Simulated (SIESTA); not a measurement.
A user runs SIESTA on K2GeI6 (Fm-3m, 9 atoms in the cell) and asks whether the run is sound. The aim is a self-consistent single point with DFT, GGA PBE, numerical atomic orbitals DZP, PseudoDojo PBE standard norm-conserving potentials (rewritten from UPF to PSML).

Cell that was meant: a = 7.8108 Å, b = 7.8108 Å, c = 7.8108 Å, α = 60.00°, β = 60.00°, γ = 60.00°.

Part of the input:

```

XC.functional                GGA
XC.authors                   PBE
PAO.BasisSize                SZ
PAO.EnergyShift              0.01 Ry
MeshCutoff                   400 Ry
%block kgrid.MonkhorstPack
```

Output, abridged:

```
reinit: Reading from file input.fdf

reinit: System Name: K2GeI6
reinit: System Label: k2gei6

   [... lines left out ...]
        5.523036    0.000000    5.523036
        5.523036    5.523036    0.000000

outcell: Cell vector modules (Ang)   :    7.810752    7.810752    7.810752
outcell: Cell angles (23,13,12) (deg):     60.0000     60.0000     60.0000
outcell: Cell volume (Ang**3)        :    336.9486
new_DM -- step:     1
Initializing Density Matrix...

Attempting to read DM from file... Failed...
DM filled with atomic data:

InitMesh: MESH = 80 x 80 x 80 = 512000
InitMesh: Mesh cutoff (required, used) =   400.000   434.898 Ry

stepf: Fermi-Dirac step function
        iscf     Eharris(eV)        E_KS(eV)     FreeEng(eV)     dDmax    Ef(eV) dHmax(eV)
   scf:    1    -6153.118476    -6164.235684    -6164.237758  0.921340 -4.089741  8.381771
   scf:    2    -6165.766133    -6165.035155    -6165.040909  0.084494 -4.148230  6.246266
   scf:    3    -6166.428090    -6166.075823    -6166.108589  0.277746 -4.170479  0.669758
   scf:    4    -6165.515873    -6165.870670    -6165.900813  0.110697 -3.937345  2.926175
   scf:    5    -6166.173413    -6166.078406    -6166.114823  0.105603 -3.945308  0.221001
   scf:    6    -6166.078859    -6166.078998    -6166.116105  0.008005 -3.946604  0.008040
   scf:    7    -6166.078963    -6166.078981    -6166.116107  0.000297 -3.947981  0.014507
   scf:    8    -6166.078885    -6166.078934    -6166.116112  0.000525 -3.947915  0.000417
   scf:    9    -6166.078921    -6166.078927    -6166.116112  0.000024 -3.947865  0.000042
   scf:   10    -6166.078927    -6166.078927    -6166.116112  0.000001 -3.947866  0.000011
SCF Convergence by DM+H criterion
max |DM_out - DM_in|         :     0.0000011131
max |H_out - H_in|      (eV) :     0.0000114999
SCF cycle converged after 10 iterations

Using DM_out to compute the final energy and forces

siesta: E_KS(eV) =            -6166.0789

siesta: E_KS - E_eggbox =     -6166.0789

siesta: Atomic forces (eV/Ang):
     1   -0.000006   -0.000006   -0.000006
     2    0.000006    0.000006    0.000006
     3   -0.000000    0.000000    0.000000
     4    2.761526    0.000003    0.000003
     5   -2.761526   -0.000003   -0.000003
     6    0.000003    2.761526    0.000003
     7   -0.000003   -2.761526   -0.000003
     8    0.000003    0.000003    2.761526
     9   -0.000003   -0.000003   -2.761526
   Tot   -0.000000   -0.000000   -0.000000
   [... lines left out ...]
siesta: FreeEng =     -6166.116112
siesta: Cell volume =        336.948570 Ang**3
siesta:          67.32106756        143.61476537  kBar
   [... lines left out ...]

Mulliken Atomic Populations:
Atom #   charge [q] valence [e]  Species
     1     0.598017    8.401983  K
     2     0.598017    8.401983  K
     3    -0.161790   14.161790  Ge
     4    -0.172374    7.172374  I
     5    -0.172374    7.172374  I
     6    -0.172374    7.172374  I
     7    -0.172374    7.172374  I
     8    -0.172374    7.172374  I
     9    -0.172374    7.172374  I
 Total     0.000000
```

**Question.** Is this run sound? If not, what is wrong?

**Answer.** The run is not sound. The fault is a minimal basis. One orbital a valence shell has little freedom to describe bonding. To fix it, use a double-zeta basis with polarisation or better. The run converged in 10 iterations without an error; against the sound input the pressure goes from 4.64 to 6.73 GPa and the largest force goes from 1.838 to 2.762 eV/Å.

The sound input it was made from differs as follows (other fixes are possible):
```diff
-PAO.BasisSize                SZ
+PAO.BasisSize                DZP
```

With that input, the run converged in 11 iterations: free energy E − TS -6173.7871 eV; Fermi level (on the code's own zero) -4.49 eV; pressure 4.64 GPa; largest force (vector length) 1.838 eV/Å (DFT, GGA PBE, numerical atomic orbitals DZP, PseudoDojo PBE standard norm-conserving potentials (rewritten from UPF to PSML)).

On the sound input: the starting cell was generated: these elements placed on a structure prototype, without a prior relaxation; it need not be a known phase or ordering of this composition. Values carry the incompleteness of an atom-centred basis. With a pressure of about 5 GPa the cell is away from its equilibrium volume at this level. Forces in this geometry exceed 1 eV/Å. The run gives no clean gap (levels at the Fermi energy touch, overlap or are partly filled at this smearing), which alone does not show that the compound is a metal.
